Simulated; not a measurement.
Ag on the 1x1 (0001) surface of hcp Ti, one in a 2x2 cell, energies for each (29.9 Å²). Energies are against an atom of fcc Ag, without zero-point or thermal terms; each row is named by its start.

All values below come from PBE (plane waves to 420 eV, PAW).

Slab: 17 atoms, 6.8 Å thick at the start under the adsorbate (thin: gaps and levels are the slab's own); k 6x6x1, smearing 0.1 eV, dipole-corrected; 8 atoms held, the rest relaxed; each run with such symmetry as its start has; no spin, no spin-orbit, no U, no dispersion correction.

A negative adsorption energy means that the adsorbate is more stable on the surface than in its reference. Starts that drift may end in the same place. Heights count from the host atoms within 0.3 Å of the top one.

```
starting site                           E_ads (eV)  height (Å)  nearest host atom (Å)  bonded to  Δ work function (eV)  lateral drift (Å)
--------------------------------------  ----------  ----------  ---------------------  ---------  --------------------  -----------------
top Ti                                        0.09         ___                Ti 2.51         Ti                 -0.47                0.0
hollow Ti-Ti-Ti                              -0.39        2.10                Ti 2.76       3 Ti                 -0.57                0.0
hollow Ti-Ti-Ti over Ti at depth 2.2 Å       -0.35        2.13                Ti 2.76       3 Ti                 -0.53                0.0
bridge Ti-Ti (span 2.9 Å)                    -0.39        2.10                Ti 2.75       3 Ti                 -0.57                0.9
```

**Question.** Fill in the missing entries.

**Answer.** 
- top Ti, height (Å): 2.17. This is less than the 2.51 Å to the Ti straight below, because that Ti is pushed into the slab by more than 0.3 Å and the height counts from the other top-layer atoms.
